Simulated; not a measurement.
Cl on the 1x1 (110) surface of bcc W, one in a 1x1 cell, energies for each (7.2 Å²). Energies are against ½ Cl2(g), without zero-point or thermal terms; each row is named by its start.

Level of theory: PBE (plane waves to 420 eV, PAW).

Q: Which site binds most strongly?
(A) bridge W-W (span 2.8 Å)
(B) top W
(C) bridge W-W (span 3.2 Å)
(D) hollow W-W-W

A: A, bridge W-W (span 2.8 Å). Adsorption energies: bridge W-W (span 2.8 Å) -1.32 eV; hollow W-W-W -1.29 eV; top W -1.12 eV; bridge W-W (span 3.2 Å) -0.75 eV.
